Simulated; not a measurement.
**Effect of x(Pb) = 0.5, 12 atoms, P2_1/c on SnO2**

Base system: SnO2 in the rutile structure (space group P4_2/mnm, No. 136; a = 4.760 Å, c = 3.201 Å).

The other end (x = 1) is PbO$_{2}$ in the rutile structure (space group P4_2/mnm, No. 136): 14.10 Å³/atom, gap zero.

One thing is altered: Pb replaces 50.0 % of the Sn, ordered in a cell of 12 atoms (starting symmetry P2_1/c) and fully relaxed.

All numbers come from r2SCAN, without spin-orbit coupling. k-mesh 6×7×6 (Γ-centred); smearing 0.05 eV (Fermi–Dirac), for the changed cell.

Volume per atom: 13.02 Å³ (base 12.09 Å³)
Density: 8.29 g/cm³ (base 6.90 g/cm³)
Shortest interatomic distance: 2.053 Å (base 2.059 Å)
Band gap: 0.21 eV (base 1.77 eV)
Gap character (in this cell's own zone, which can be folded): direct at Γ (base direct at Γ)
Valence-band top at Γ (three highest levels, from the VBM): 0.00, -0.41, -0.48 eV (base 0.00, -0.77, -0.77 eV)
Mixing energy: +0.01 eV/atom (to 0.01 eV only: unlike meshes or grids)
Deviation of the volume from the linear (Vegard-type) interpolation: -0.5 %
Mean first-shell distances: Sn–O 2.072 Å (end compound: two at 2.059 Å, four at 2.066 Å), Pb–O 2.165 Å (end compound: two at 2.167 Å, four at 2.178 Å)

Final structure:

```xyz
12
Lattice="5.8643 0.0000 0.0000 0.0000 4.8869 0.0000 -2.1318 0.0000 5.4537" Properties=species:S:1:pos:R:3 pbc="T T T"
Sn     0.0000     0.0000     0.0000
Pb     1.8663     0.0000     2.7269
Sn    -1.0659     2.4434     2.7269
Pb     2.9322     2.4434     0.0000
O     -0.9474     1.4595     4.5563
O      3.1015     1.5739     1.9672
O      3.6140     3.9029     3.6243
O      1.6969     4.0173     0.7597
O      0.1185     0.9840     1.8295
O      2.0357     0.8696     4.6940
O      0.6310     3.3130     3.4866
O      4.6799     3.4274     0.8974
```

Each cell is one ordered arrangement of few atoms, which overstates ordering effects compared with a random alloy. With Pb present, leaving out spin-orbit coupling can change the band edges. No phonon test of stability was made. The final runs are not spin-polarised. Gaps under 0.05 eV, about the width of the smearing, are given as zero. The zero or small gap of SnPbO4 and PbO2 can change with the level of theory. Labels are those of the standard path for the cell's own space group.
